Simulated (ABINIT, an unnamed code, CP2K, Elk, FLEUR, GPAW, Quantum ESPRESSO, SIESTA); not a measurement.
Code comparison for LiI (Fm-3m, 2 atoms in the cell)

Self-consistent single point.

```xyz
2
Lattice="0.0000 2.9275 2.9275 2.9275 0.0000 2.9275 2.9275 2.9275 0.0000" Properties=species:S:1:pos:R:3 pbc="T T T"
Li     0.0000     0.0000     0.0000
I      2.9275     2.9275     2.9275
```

Shared settings, as the unnamed code writes them: kpoints.mp_grid.grid = 8 8 8; scf.occupations.method = fixed. Potentials and cutoffs stand in the table.

```tsv
code	model	pressure (GPa)	gap on the mesh (eV)	cutoff
ABINIT	LDA (PW92), norm-conserving pseudopotentials (PseudoDojo nc-sr-04 LDA standard)	-0.64	4.288	1007 eV
CP2K	LDA (Pade form), GPW, DZVP-MOLOPT-SR-GTH basis, GTH-PADE potentials (GTH_POTENTIALS)	-0.06	4.310	grid 400 Ry
unnamed code	LDA (PW92), default PAW files made with PBE	-0.65	4.290	default
GPAW	LDA (Perdew-Wang 92), GPAW PAW datasets LDA (gpaw-data 1.0.1)	-0.40	4.287	600 eV
SIESTA	LDA PW92, numerical atomic orbitals DZP, PseudoDojo LDA standard norm-conserving potentials (rewritten from UPF to PSML)	-0.54	4.557	grid 400 Ry
Elk	LDA (PW92), all-electron FP-LAPW, Elk's shipped species files, APW+lo basis with extra local orbitals	–	4.280	rgkmax 8
FLEUR	LDA (Perdew-Zunger), all-electron FLAPW (FLEUR), scalar-relativistic valence	–	4.295	Kmax 4.3 1/bohr
Quantum ESPRESSO	LDA (PZ), GBRV 1.5 ultrasoft (LDA) pseudopotentials	-0.63	4.280	40 Ry
```

A dash marks a value that a program does not give, or that is left out as unsure.

Gaps are read on the mesh.

On the unnamed code's run: spin-orbit coupling is off.

The spread over the programs that give each value: pressure within 0.59 GPa; gap on the mesh within 0.277 eV.

CP2K and SIESTA use small atom-centred bases, whose incompleteness enters pressures, forces and empty levels differently from a plane-wave cutoff. Elk and FLEUR treat all electrons, but the usual bases taken here (sphere radii, linearisation, local orbitals, empty states) were not tested for convergence, so the values are no reference for the others. The unnamed code's pressure is given at a fixed set of plane waves, as the other plane-wave codes print theirs. The same LDA comes in different parametrisations, which differ slightly. In the gap, SIESTA (by 0.269) lies more than 0.12 eV from the median of the plane-wave programs.

The starting cell comes from a database of computed structures (which also holds hypothetical and non-ambient phases and stackings), without a prior relaxation at this level. Its lattice was rescaled by a random factor within 2.5 % of one.

Keys are those of the unnamed code.
